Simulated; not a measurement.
Consider Mg₂Sn (space group Fm-3m, No. 225; a = 6.746 Å).

Structures relaxed with the program, PBEsol, PAW, cutoff 420 eV, no SOC.

Base:

Simulated powder pattern, Cu Kα1, λ = 1.54056 Å (kinematic, ideal powder, no thermal factors, no anomalous dispersion; the 8 strongest lines at most, above 2 %, up to 2θ = 90°):

| 2θ (°) | I/Imax (%) | hkl |
|---|---|---|
| 22.81 | 100 | (111) |
| 26.40 | 16 | (200) |
| 37.68 | 83 | (220) |
| 44.51 | 50 | (311) |
| 59.70 | 21 | (331) |
| 68.03 | 28 | (422) |
| 72.78 | 15 | (511) |
| 84.99 | 15 | (531) |

It is then changed as follows: every Sn is replaced by Ti; the structure is relaxed again.

Problem. How do the reflections move or split?

Solution. 
Simulated powder pattern, Cu Kα1, λ = 1.54056 Å (kinematic, ideal powder, no thermal factors, no anomalous dispersion; the 8 strongest lines at most, above 2 %, up to 2θ = 90°):

```tsv
2θ (°)	I/Imax (%)	hkl
23.08	61	(111)
38.13	100	(220)
45.04	27	(311)
55.03	16	(400)
60.45	10	(331)
68.91	30	(422)
73.76	7.1	(511)
81.58	9.0	(440)
```

The indices refer to each structure's own conventional cell; one index is shown for lines that coincide.

No phonon test of stability was made. As relaxed here, Mg2Ti is a hypothetical phase, not in the database extracts checked. The final runs are not spin-polarised. Mg2Ti has a high density of states at the Fermi level and may be magnetic at this level.
